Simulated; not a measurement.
# LiNbSe2, pressure series

Consider LiNbSe2 (space group P6_3/mmc, No. 194; a = 3.529 Å, c = 13.608 Å; a cell from a computed database, its experimental status unchecked).

Cell and atoms are relaxed at each pressure.

Levels (PAW): PBE (420 eV, without spin-orbit coupling); r2SCAN (500 eV, spin-orbit coupling left out).

The base cell above is that of PBE; each level relaxes its own structures.

```csv
case,"lattice parameter a, PBE","lattice parameter a, r2SCAN"
pressure −2 GPa,3.560 Å,3.553 Å
pressure −1 GPa,3.544 Å,…
pressure 3 GPa,3.490 Å,…
pressure 7 GPa,3.446 Å,…
pressure 15 GPa,3.377 Å,3.379 Å
pressure 30 GPa,3.281 Å,3.286 Å
pressure 50 GPa,3.188 Å,3.195 Å
pressure 75 GPa,3.102 Å,3.110 Å
pressure 100 GPa,3.034 Å,…
```

Question: What belongs in the blanks?

Answer: 
- pressure −1 GPa, lattice parameter a, r2SCAN: 3.538 Å
- pressure 3 GPa, lattice parameter a, r2SCAN: 3.487 Å
- pressure 7 GPa, lattice parameter a, r2SCAN: 3.446 Å
- pressure 100 GPa, lattice parameter a, r2SCAN: 3.042 Å

The two levels differ by at most about 0.009 Å. They put the cases in the same order.

Load acts through the strain it causes; cell and atoms are relaxed under it. Whether these cells are dynamically stable was not tested. Competing high-pressure phases were not computed.
